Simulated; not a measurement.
An H-capped Ge nanowire along [111], 14 atoms a period besides the caps, off equilibrium:

```
CELL_PARAMETERS angstrom
     19.00000     0.00000     0.00000
      0.00000    18.00000     0.00000
      0.00000     0.00000     9.97661
ATOMIC_POSITIONS crystal
  Ge 0.37624 0.50000 0.33333
  Ge 0.37624 0.50000 0.58333
  Ge 0.43812 0.38686 0.66667
  Ge 0.43812 0.38686 0.91667
  Ge 0.43812 0.61314 0.66667
  Ge 0.43812 0.61314 0.91667
  Ge 0.50000 0.50000 0.00000
  Ge 0.50000 0.50000 0.25000
  Ge 0.56188 0.38686 0.33333
  Ge 0.56188 0.38686 0.58333
  Ge 0.56188 0.61314 0.33333
  Ge 0.56188 0.61314 0.58333
  Ge 0.62376 0.50000 0.66667
  Ge 0.62376 0.50000 0.91667
  H  0.33803 0.43014 0.28188
  H  0.33803 0.56986 0.28188
  H  0.29982 0.50000 0.63479
  H  0.39991 0.31701 0.61521
  H  0.36170 0.38686 0.96812
  H  0.47633 0.31701 0.96812
  H  0.39991 0.68299 0.61521
  H  0.36170 0.61314 0.96812
  H  0.47633 0.68299 0.96812
  H  0.52367 0.31701 0.28188
  H  0.63830 0.38686 0.28188
  H  0.60009 0.31701 0.63479
  H  0.52367 0.68299 0.28188
  H  0.63830 0.61314 0.28188
  H  0.60009 0.68299 0.63479
  H  0.70018 0.50000 0.61521
  H  0.66197 0.43014 0.96812
  H  0.66197 0.56986 0.96812
```

Calculation: PBE (plane waves to 420 eV, PAW). Mesh 1×1×4. No spin polarisation. One-dimensional cell, images about 11 Å apart. An idealised model, cut from the bulk lattice. Values not marked SOC lack spin–orbit coupling. Fermi–Dirac width 0.02 eV.

Question: What forces act on the atoms (eV/Å, in the order given)?

Answer: 
```tsv
atom	Fx	Fy	Fz
Ge1	0.454	0.000	0.382
Ge2	0.521	0.000	-0.250
Ge3	0.260	0.451	0.250
Ge4	0.227	0.394	-0.382
Ge5	0.260	-0.451	0.250
Ge6	0.227	-0.394	-0.382
Ge7	0.000	0.000	-0.060
Ge8	0.000	0.000	0.060
Ge9	-0.227	0.394	0.382
Ge10	-0.260	0.451	-0.250
Ge11	-0.227	-0.394	0.382
Ge12	-0.260	-0.451	-0.250
Ge13	-0.521	0.000	0.250
Ge14	-0.454	0.000	-0.382
H15	-0.079	-0.053	-0.071
H16	-0.079	0.053	-0.071
H17	-0.194	0.000	0.095
H18	-0.097	-0.168	-0.095
H19	-0.086	-0.042	0.071
H20	0.007	-0.095	0.071
H21	-0.097	0.168	-0.095
H22	-0.086	0.042	0.071
H23	0.007	0.095	0.071
H24	-0.007	-0.095	-0.071
H25	0.086	-0.042	-0.071
H26	0.097	-0.168	0.095
H27	-0.007	0.095	-0.071
H28	0.086	0.042	-0.071
H29	0.097	0.168	0.095
H30	0.194	0.000	-0.095
H31	0.079	-0.053	0.071
H32	0.079	0.053	0.071
```
